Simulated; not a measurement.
## Nb on a Al site (surface) in a 2x2 cell of the 1x1 (0001) surface of corundum (cut with top plane Al)

Host crystal: corundum, with a band gap (PBE, scalar-relativistic without spin-orbit coupling).

All values below come from PBE (plane waves to 420 eV, PAW).

Model: 80-atom slab, 6.7 Å thick at the start (thin: gaps and levels are the slab's own), 3x3x1 mesh, Fermi-Dirac 0.01 eV, dipole correction, 16 atoms held, the rest relaxed; held to the start's symmetry, so lower structures may exist; spin-polarised, no spin-orbit, no U. The starting moment vanished.

```
Item                                                                                  Value
----------------------------------------------------------------------------------  -------
formation energy against fcc Al, bcc Nb                                             3.27 eV
gap of the slab on its k-mesh                                                       0.71 eV
highest filled level below the top vacuum level                                     3.29 eV
change of the step from the bottom to the top vacuum level, against the clean slab  0.75 eV
energy released by relaxation                                                       3.16 eV
magnetic moment of the cell                                                         0.00 μB
largest move of a host atom                                                          0.58 Å
```
